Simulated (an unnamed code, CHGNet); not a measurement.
For CdSiAs₂ (I-42d, No. 122, 8 atoms in the cell; start mp-3078), the machine-learned potential CHGNet-r²SCAN (trained on r²SCAN data) gives:

```
Property               Result
-------------------  --------
lattice parameter a   5.931 Å
lattice parameter c  10.849 Å
```

**Question.** What does r²SCAN (unnamed code, PAW) give for the same quantities?

**Answer.** 
- lattice constant a: 5.915 Å (drops by 0.3 %)
- lattice parameter c: 10.943 Å (goes up by 0.9 %)

Changes are worked out from the printed values.

Unless a cell is named, each level is at its own relaxed cell (CHGNet-r²SCAN 23.85, r²SCAN 23.93 Å³/atom).

Caveats: the relaxation could not lower the start's symmetry, so the cell can be a saddle point above a distorted one (CHGNet-r²SCAN). The unnamed code's density-functional and Hartree–Fock values are scalar-relativistic unless marked +SOC, with PAW data made under PBE.

A start named mp-… is a Materials Project structure, which need not be a measured phase.
